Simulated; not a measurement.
## SiCl4 adsorbed on different surfaces

Method: PBE-D3(BJ) (plane waves to 420 eV, PAW). Energies are static, against the free molecule and the relaxed surface, one molecule a surface cell, each from one prepared geometry; negative means bound. Cells are small and meshes coarse, so shifts of a tenth of an eV are possible. Spin was allowed only where an open shell was expected (on metallic slabs mostly not); no spin-orbit coupling or Hubbard U.

| surface | adsorption energy (eV) | of which D3 dispersion (eV) |
|---|---|---|
| Si(100)-2x1:H | -0.37 | -0.44 |
| Si(100)-2x1:H with one OH | -0.38 | -0.39 |
| Si(100)-2x1:H with two OH | -0.36 | -0.38 |
| wurtzite ZnO(10-10) with three F and three H | -0.57 | -0.50 |

Q: By what factor does the residence time at 473 K on the strongest binder exceed that on the weakest, for equal prefactors?

A: Residence times go as exp(-E_ads / kT) with kT = 0.0408 eV, so the ratio is exp((0.57 - 0.36) / 0.0408) = about 10^2.2, for wurtzite ZnO(10-10) with three F and three H over Si(100)-2x1:H with two OH.
